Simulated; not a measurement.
**KNbO3, pressure series**

Take KNbO₃ (space group P4mm, No. 99; a = 3.975 Å, c = 4.108 Å) as the base.

Cell and atoms are relaxed at each pressure.

Computed with r2SCAN, PAW, 500 eV (without spin-orbit coupling).

Notes on the quantities. enthalpy: H = E + PV relative to the base's energy.

```json
[
 {"change": "base", "band gap": "2.00 eV", "volume per atom": "12.98 Å³", "enthalpy": "–", "width of the top valence band": "1.43 eV", "c/a ratio": "1.033"},
 {"change": "pressure −2 GPa", "band gap": "?", "volume per atom": "?", "enthalpy": "-0.16 eV/atom", "width of the top valence band": "?", "c/a ratio": "?"},
 {"change": "pressure −1 GPa", "band gap": "2.00 eV", "volume per atom": "13.10 Å³", "enthalpy": "-0.08 eV/atom", "width of the top valence band": "1.44 eV", "c/a ratio": "1.039"},
 {"change": "pressure 0.9 GPa", "band gap": "2.01 eV", "volume per atom": "12.89 Å³", "enthalpy": "+0.07 eV/atom", "width of the top valence band": "1.42 eV", "c/a ratio": "1.029"},
 {"change": "pressure 2.1 GPa", "band gap": "2.02 eV", "volume per atom": "12.78 Å³", "enthalpy": "+0.17 eV/atom", "width of the top valence band": "1.37 eV", "c/a ratio": "1.024"},
 {"change": "pressure 4.5 GPa", "band gap": "2.04 eV", "volume per atom": "12.58 Å³", "enthalpy": "+0.36 eV/atom", "width of the top valence band": "1.35 eV", "c/a ratio": "1.018"},
 {"change": "pressure 9 GPa", "band gap": "2.07 eV", "volume per atom": "12.28 Å³", "enthalpy": "+0.71 eV/atom", "width of the top valence band": "1.29 eV", "c/a ratio": "1.010"},
 {"change": "pressure 15 GPa", "band gap": "2.12 eV", "volume per atom": "11.96 Å³", "enthalpy": "+1.16 eV/atom", "width of the top valence band": "1.22 eV", "c/a ratio": "1.005"},
 {"change": "pressure 22.5 GPa", "band gap": "2.17 eV", "volume per atom": "11.63 Å³", "enthalpy": "+1.71 eV/atom", "width of the top valence band": "1.25 eV", "c/a ratio": "1.003"},
 {"change": "pressure 30 GPa", "band gap": "2.23 eV", "volume per atom": "11.34 Å³", "enthalpy": "+2.25 eV/atom", "width of the top valence band": "1.27 eV", "c/a ratio": "1.003"}
]
```

Task: What belongs in the blanks?

Result: 
- pressure −2 GPa, band gap: 1.99 eV
- pressure −2 GPa, volume per atom: 13.24 Å³
- pressure −2 GPa, width of the top valence band: 1.49 eV
- pressure −2 GPa, c/a ratio: 1.048

Load acts through the strain it causes; cell and atoms are relaxed under it. No phonon test of stability was made. No other phases were tried under pressure. This is not the structure that KNbO3 has at room temperature and ambient pressure.
